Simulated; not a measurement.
Take SnSe2 in the CdI2 type structure (space group P-3m1, No. 164; a = 3.7936 Å, c = 5.7438 Å; layered, stacked along the Cartesian z axis) as the base.

Perturbation: the layers are restacked (one layer a cell, next layer shifted by 2(a₁+a₂)/3, start R-3m; shifts [u, v] are in units of the layer's in-plane vectors (at 120° in hexagonal layers), while a₁, a₂ are such vectors taken at 60°) and relaxed.

Levels (PAW): PBEsol-D3(BJ) (420 eV, no spin-orbit coupling); r2SCAN (500 eV, spin-orbit coupling left out); HSE06 (420 eV, no SOC).

One geometry, relaxed with PBEsol-D3(BJ), under each level:

Notes on the quantities. electron mass: principal values.

| level | band gap | electron mass |
|---|---|---|
| PBEsol-D3(BJ) | 0.54 eV | – |
| r2SCAN | [?] | [?] |
| HSE06 | 1.20 eV | – |

### Question
Give the withheld r2SCAN results.

### Answer

- r2SCAN, band gap: 0.86 eV
- r2SCAN, electron mass: 0.21, 0.59, 0.75 mₑ (off the special points)

Single points use the geometry relaxed with PBEsol-D3(BJ). HSE06 gaps are upper bounds (no full band path). Masses are band curvatures over ±0.01 Å⁻¹ around the edge. Stability against distortions was not tested. All final runs are without spin polarisation. k-point labels follow each cell's own Brillouin zone.
